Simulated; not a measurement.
**Cs2AgBiBr6, element substitutions**

The parent structure is Cs₂AgBiBr₆ (space group Fm-3m, No. 225).

```yaml
crystal:
  lattice:
    - [0.00000, 5.59387, 5.59387]
    - [5.59387, 0.00000, 5.59387]
    - [5.59387, 5.59387, 0.00000]
  atoms:
    - { symbol: Cs, position: [0.25000, 0.25000, 0.25000] }
    - { symbol: Cs, position: [0.75000, 0.75000, 0.75000] }
    - { symbol: Ag, position: [0.50000, 0.50000, 0.50000] }
    - { symbol: Bi, position: [0.00000, 0.00000, 0.00000] }
    - { symbol: Br, position: [0.74609, 0.25391, 0.25391] }
    - { symbol: Br, position: [0.25391, 0.74609, 0.74609] }
    - { symbol: Br, position: [0.25391, 0.74609, 0.25391] }
    - { symbol: Br, position: [0.74609, 0.25391, 0.74609] }
    - { symbol: Br, position: [0.25391, 0.25391, 0.74609] }
    - { symbol: Br, position: [0.74609, 0.74609, 0.25391] }
```

Each row replaces one element on all its sites; cell and atoms are relaxed.

Computed with an electronic-structure code, PBEsol, PAW, cutoff 420 eV, without spin-orbit coupling, earlier PAW set.

| variant | band gap | volume per atom |
|---|---|---|
| base | 1.10 eV | 35.01 Å³ |
| Ag → Cd | zero | 36.69 Å³ |
| Br → F | 2.56 eV | 20.24 Å³ |
| Bi → Pb | zero | 34.39 Å³ |

Spin-orbit coupling, missing from the scalar runs, can matter with Bi. Stability against distortions was not tested. As relaxed here, Cs2CdBiBr6 and Cs2AgPbBr6 are hypothetical phases, not in the database extracts checked. For Cs2AgBiF6 in this form, whether it has been made was not checked. No Hubbard U is applied, and correlation can decide whether such a compound is a metal. The final runs are not spin-polarised. An odd electron count without spin: Cs2CdBiBr6 and Cs2AgPbBr6.
